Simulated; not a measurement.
Data:

```
BP
1.0
    3.20471     0.00000     0.00000
    0.00000     3.20471     0.00000
    1.60235     1.60235     2.26607
B P
1 1
Direct
  0.00000   0.00000   0.00000
  0.75000   0.25000   0.50000
```

Space group of this cell: F-43m, zinc blende. The cell is taken as given.

These are r2SCAN (plane waves, PAW) values and carry that method's errors.

The current runs along the normal of the first two printed vectors; no spin-orbit coupling. Scaled by the factor s: the length along the current (ions clamped). The meshes follow the cell: 14×14×14 and 10×10 across at s = 0.97, 14×14×14 and 10×10 across at s = 1.00, 12×12×12 and 10×10 across at s = 1.03.

| s | mean pressure (GPa) | band gap (eV) |
|---|---|---|
| 0.97 | 6.0 | 0.88 |
| 1.00 | 0.5 | 1.41 |
| 1.03 | -4.3 | ? |

**Question.** Take the slope of the band gap against ln s from the two given rows, extrapolate to s = 1.03, and say what the run there gives.

**Answer.** Slope = (0.88 − 1.41) / ln 0.97 = 17.4 eV. The line gives 1.41 + (17.4) × ln 1.03 = 1.92 eV. The run gives 1.22 eV, 0.70 eV under the line, 137 % of the predicted step.
